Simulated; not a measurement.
# Stacking variants in GeS

Start from GeS in the GeS type structure (space group Pnma, No. 62; layered, stacked along the Cartesian x axis).

```xyz
8
Lattice="10.6609 0.0000 0.0000 0.0000 3.6812 0.0000 0.0000 0.0000 4.3557" Properties=species:S:1:pos:R:3 pbc="T T T"
Ge     6.6583     2.7609     2.7656
Ge     9.3330     0.9203     0.5878
Ge     4.0026     0.9203     1.5901
Ge     1.3279     2.7609     3.7680
S      3.7241     2.7609     4.3340
S      1.6064     0.9203     2.1562
S      6.9368     0.9203     0.0217
S      9.0546     2.7609     2.1996
```

Each stacking is fully relaxed; shifts in brackets are in units of the layer's in-plane vectors, the shorter one first.

Levels (PAW): PBE-D3(BJ) (420 eV, spin-orbit coupling left out); HSE06 (420 eV, no spin-orbit coupling); PBE+SOC (420 eV, spin-orbit coupling included).

Band gaps by level, all at the geometries relaxed with PBE-D3(BJ):

| case | PBE-D3(BJ) | HSE06 | PBE+SOC |
|---|---|---|---|
| base | 1.24 eV | 1.80 eV | 1.23 eV |
| two layers a cell, second turned by 180° and not shifted, start Pnnm | 0.62 eV | 1.12 eV | 0.61 eV |
| one layer a cell, next layer not shifted, start Pmn2_1 | 1.04 eV | 1.56 eV | 1.02 eV |
| one layer a cell, next layer shifted by [1/2, 0], start Cmc2_1 | 1.01 eV | 1.62 eV | 1.01 eV |
| one layer a cell, next layer shifted by [0, 1/2], start Ama2 | 0.57 eV | 1.04 eV | 0.57 eV |
| one layer a cell, next layer shifted by [1/2, 1/2], start Imm2 | 0.25 eV | 0.70 eV | 0.25 eV |

Single points use the geometry relaxed with PBE-D3(BJ). HSE06 gaps are upper bounds (no full band path). The spin-orbit shifts are approximate. Whether these cells are dynamically stable was not tested. The D3 term's C6 switches between coordination references near this geometry, which can add small steps to energies. The small gap of the stacking started in Imm2 depends strongly on the level of theory: 0.25 eV with PBE-D3(BJ), 0.70 eV with HSE06.
